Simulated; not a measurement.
# Sr, response to strain

The parent structure is Sr in the fcc (Cu type) structure (space group Fm-3m, No. 225).

```
Sr
1.0
    0.00000     3.01446     3.01446
    3.01446     0.00000     3.01446
    3.01446     3.01446     0.00000
Sr
1
Direct
  0.00000   0.00000   0.00000
```

Cartesian axes are those of the cell as printed.

Strains are applied to the cell and any free atomic positions relax.

Calculations: PBE (PAW, without spin-orbit coupling).

Notes on the quantities. energy relative to the base: free energy F.

```json
[
 {"variant": "base", "volume per atom": "54.78 Å³", "energy relative to the base": "0 meV/atom"},
 {"variant": "tensor shear ε_xy = +1.14 %", "volume per atom": "54.78 Å³", "energy relative to the base": "+0.9 meV/atom"},
 {"variant": "tensor shear ε_xy = +0.86 %", "volume per atom": "54.78 Å³", "energy relative to the base": "+0.5 meV/atom"},
 {"variant": "tensor shear ε_xy = +1.43 %", "volume per atom": "54.77 Å³", "energy relative to the base": "+1.4 meV/atom"},
 {"variant": "tensor shear ε_xy = +2.00 %", "volume per atom": "54.76 Å³", "energy relative to the base": "+2.7 meV/atom"},
 {"variant": "tensor shear ε_xy = +0.29 %", "volume per atom": "54.78 Å³", "energy relative to the base": "+0.1 meV/atom"},
 {"variant": "tensor shear ε_xy = +1.71 %", "volume per atom": "54.77 Å³", "energy relative to the base": "(withheld)"},
 {"variant": "tensor shear ε_xy = +0.57 %", "volume per atom": "54.78 Å³", "energy relative to the base": "+0.2 meV/atom"}
]
```

Problem. Some entries are withheld; estimate them.

Solution. 
- tensor shear ε_xy = +1.71 %, energy relative to the base: +2.0 meV/atom

No phonon test of stability was made.
